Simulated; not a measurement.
Start from PbTe in the rock salt structure (space group Fm-3m, No. 225; a = 6.380 Å).

Computed with LDA (plane waves to 420 eV, PAW, no spin-orbit coupling).

One change was made to it. Results:

```csv
quantity,base,after
hole mass,"0.33 mₑ along k, 0.065 mₑ across (at L)","0.30 mₑ along k, 0.060 mₑ across (at L)"
density,8.56 g/cm³,8.72 g/cm³
"valley order (the lowest conduction-band minima on the path, energy above the VBM, named in the base's zone)","L along ⟨111⟩ 0.57 eV; a point along ⟨110⟩, about 0.6 Å⁻¹ from Γ 1.18 eV; a point along ⟨100⟩, about 0.4 Å⁻¹ from Γ 1.70 eV","L along ⟨111⟩ 0.53 eV; a point along ⟨110⟩, about 0.5 Å⁻¹ from Γ 1.17 eV; a point along ⟨100⟩, about 0.4 Å⁻¹ from Γ 1.69 eV"
```

Problem. Which change produced these results?
(A) pressure −1 GPa
(B) pressure 2.1 GPa
(C) pressure −2 GPa
(D) pressure 0.9 GPa

Solution. D, pressure 0.9 GPa. For comparison, the valley order in the other runs: pressure −1 GPa gives L along ⟨111⟩ 0.62 eV; a point along ⟨110⟩, about 0.6 Å⁻¹ from Γ 1.21 eV; a point along ⟨100⟩, about 0.3 Å⁻¹ from Γ 1.67 eV; pressure −2 GPa gives L along ⟨111⟩ 0.67 eV; a point along ⟨110⟩, about 0.6 Å⁻¹ from Γ 1.24 eV; a point along ⟨100⟩, about 0.3 Å⁻¹ from Γ 1.69 eV; pressure 2.1 GPa gives L along ⟨111⟩ 0.48 eV; a point along ⟨110⟩, about 0.5 Å⁻¹ from Γ 1.13 eV; a point along ⟨100⟩, about 0.3 Å⁻¹ from Γ 1.66 eV.

Spin-orbit coupling, missing from the scalar runs, can matter with Pb and Te. The levels and masses belong to the bands next to the band gap. The path's k-points are coarsely spaced, so the minimum along ⟨100⟩ is only roughly located, and its changes of a few hundredths of an eV between runs show no trend with pressure. Load acts through the strain it causes; cell and atoms are relaxed under it. Effective masses come from finite differences of ±0.01 Å⁻¹. Along k means along the line from Γ to the band edge. Stability against distortions was not tested.

The program is a first-principles code.
